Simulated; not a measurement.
Structure of molten W$_{24}$Si$_{24}$ (periodic cell): The frame is taken from the liquid, at a set temperature of 2600 K (mean kinetic temperature of the stretch 2666 K), run with the CHGNet potential and a short-range wall. The volume is set by the preparation, not predicted. It is a model cell: composition and starting density were chosen by hand, and all elements were melted together. Levels lie close to the Fermi energy in this frame, and no moments were tried. The stretch lasted under a few ps.

```yaml
crystal:
  lattice:
    - [9.03195, 0.00000, 0.00000]
    - [0.00000, 9.03195, 0.00000]
    - [0.00000, 0.00000, 9.03195]
  atoms:
    - { symbol: W, position: [0.90839, 0.40094, 0.91166] }
    - { symbol: W, position: [0.13872, 0.84932, 0.57294] }
    - { symbol: W, position: [0.65616, 0.90787, 0.70541] }
    - { symbol: W, position: [0.50364, 0.25004, 0.32235] }
    - { symbol: W, position: [0.43732, 0.74001, 0.54109] }
    - { symbol: W, position: [0.98846, 0.41462, 0.64871] }
    - { symbol: W, position: [0.23981, 0.66198, 0.28397] }
    - { symbol: W, position: [0.69283, 0.63066, 0.52385] }
    - { symbol: W, position: [0.23406, 0.84508, 0.08209] }
    - { symbol: W, position: [0.87136, 0.88290, 0.45868] }
    - { symbol: W, position: [0.96648, 0.14749, 0.26942] }
    - { symbol: W, position: [0.81153, 0.36615, 0.36227] }
    - { symbol: W, position: [0.42909, 0.03042, 0.86473] }
    - { symbol: W, position: [0.49128, 0.76300, 0.24333] }
    - { symbol: W, position: [0.25142, 0.03614, 0.38841] }
    - { symbol: W, position: [0.22845, 0.20097, 0.06499] }
    - { symbol: W, position: [0.06131, 0.45310, 0.16346] }
    - { symbol: W, position: [0.17069, 0.34603, 0.39311] }
    - { symbol: W, position: [0.44336, 0.04379, 0.60349] }
    - { symbol: W, position: [0.84131, 0.69609, 0.19541] }
    - { symbol: W, position: [0.40242, 0.63931, 0.00535] }
    - { symbol: W, position: [0.95880, 0.99344, 0.04266] }
    - { symbol: W, position: [0.21493, 0.46290, 0.90237] }
    - { symbol: W, position: [0.48317, 0.30343, 0.97383] }
    - { symbol: Si, position: [0.31639, 0.75837, 0.77139] }
    - { symbol: Si, position: [0.72530, 0.40143, 0.68063] }
    - { symbol: Si, position: [0.91559, 0.99137, 0.72898] }
    - { symbol: Si, position: [0.70076, 0.16790, 0.51774] }
    - { symbol: Si, position: [0.41983, 0.48262, 0.43510] }
    - { symbol: Si, position: [0.00652, 0.59509, 0.43267] }
    - { symbol: Si, position: [0.02849, 0.68206, 0.99299] }
    - { symbol: Si, position: [0.70646, 0.18052, 0.84328] }
    - { symbol: Si, position: [0.66624, 0.80993, 0.98897] }
    - { symbol: Si, position: [0.06059, 0.85197, 0.28140] }
    - { symbol: Si, position: [0.75944, 0.27801, 0.09905] }
    - { symbol: Si, position: [0.02185, 0.13618, 0.52870] }
    - { symbol: Si, position: [0.88390, 0.69807, 0.71463] }
    - { symbol: Si, position: [0.76388, 0.94495, 0.20901] }
    - { symbol: Si, position: [0.13966, 0.94527, 0.84236] }
    - { symbol: Si, position: [0.47171, 0.04434, 0.15459] }
    - { symbol: Si, position: [0.59901, 0.95956, 0.41097] }
    - { symbol: Si, position: [0.34146, 0.41522, 0.17502] }
    - { symbol: Si, position: [0.65796, 0.53520, 0.95172] }
    - { symbol: Si, position: [0.21063, 0.58392, 0.57344] }
    - { symbol: Si, position: [0.49504, 0.49737, 0.75313] }
    - { symbol: Si, position: [0.32844, 0.27011, 0.71047] }
    - { symbol: Si, position: [0.60303, 0.50855, 0.23841] }
    - { symbol: Si, position: [0.10771, 0.22843, 0.84720] }
```

The numbers are results of PBE, scalar-relativistic without spin-orbit coupling (plane waves to 420 eV, PAW), not measurements. Sampling: one k-point at (1/4, 1/4, 1/4); Fermi-Dirac width 0.1 eV; no spin polarisation. One k-point is coarse where levels lie close to the Fermi energy, as here: forces can move by some tenths of an eV/Å on a denser mesh.

**Question.** What static pressure (without the ions' kinetic part) does the frame have on this sampling and cutoff?

**Answer.** 8.63 GPa

**Question.** Which atoms bear the largest forces, and how large is the r.m.s. force component?

**Answer.** W9 (5.29 eV/Å along [0.17, 0.87, -0.47]), W16 (4.28 eV/Å along [-0.15, -0.46, 0.87]), W19 (4.24 eV/Å along [-0.65, 0.49, -0.58]), W14 (4.23 eV/Å along [0.86, 0.44, 0.27]), Si48 (4.18 eV/Å along [-0.54, -0.36, -0.76]), W13 (4.15 eV/Å along [0.09, -0.19, 0.98]), W6 (3.37 eV/Å along [0.76, -0.12, -0.64]), Si30 (3.24 eV/Å along [-0.92, 0.14, -0.37]). The r.m.s. component is 1.40 eV/Å.
